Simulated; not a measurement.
The parent structure is Tl in the hcp (Mg type) structure (space group P6_3/mmc, No. 194; a = 3.4521 Å, c = 5.5299 Å).

All numbers come from plane-wave PAW DFT at the PBEsol level (unnamed code 420 eV), without spin-orbit coupling.

Before the change:

```
Item                   Value
-------------------  -------
c/a ratio              1.602
Lattice parameter a  3.452 Å
```

Modification: full substitution Tl → Sc; the structure is relaxed again.

Tabulated Pauling electronegativity and covalent radius: Tl 1.62, 1.45 Å; Sc 1.36, 1.70 Å.

Task: What does the calculation give for the c/a ratio after the change?

Result: The c/a ratio shrinks by 0.050, from 1.602 to 1.552.

Task: How does this affect the lattice parameter a?

Result: The lattice parameter a falls by 0.175 Å, from 3.452 Å to 3.277 Å.

Stability against distortions was not tested. All final runs are without spin polarisation.
